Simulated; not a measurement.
AlAs under load (space group I-4m2), PBE with spin-orbit coupling, rigid bands. Condition of this run: biaxial stress in (001) of -4.8 GPa (compression positive) (the target of the relaxation). Band gap 0.91 eV, N_c = 1.39e19 cm⁻³ and N_v = 4.48e18 cm⁻³ at 300 K, conductivity masses along z (a = (0.00, 2.99, 2.67) Å; b = (2.99, 0.00, 2.67) Å; c = (2.99, 2.99, 0.00) Å) of 2.17 mₑ (electrons) and 0.156 mₑ (holes). Take k_BT = 0.02585 eV.

### Question
A film of it is 8 nm thick, with its normal along the direction named. Estimate the confinement energies in an infinite well.

### Answer
ħ²π²/(2m t²) = 0.376 eV·nm²/(m/mₑ × t²) gives 2.71 meV for electrons and 37.7 meV for holes, so the gap would widen to about 0.95 eV. Finite barriers and nonparabolic bands lower this, and with several valleys or bands the heaviest mass along the normal sets the lowest level, not this average.

### Question
What thermal injection velocity √(2k_BT/πm) limits a ballistic channel along the direction named?

### Answer
3.65e6 cm/s for electrons and 1.36e7 cm/s for holes, a ratio of √(m_h/m_e) = 0.268, for dilute carriers.

### Question
What built-in voltage has an abrupt junction with N_A = 1e17 and N_D = 1e18 cm⁻³, all dopants ionised?

### Answer
V_bi = E_g/e − (k_BT/e) ln(N_c N_v/(N_A N_D)) = 0.91 − 0.02585 × 6.43 = 0.74 V, for the computed gap.

Rigid bands with the computed gap; masses take one relaxation time for all states. Geometry: cell and atoms relaxed with PBEsol.
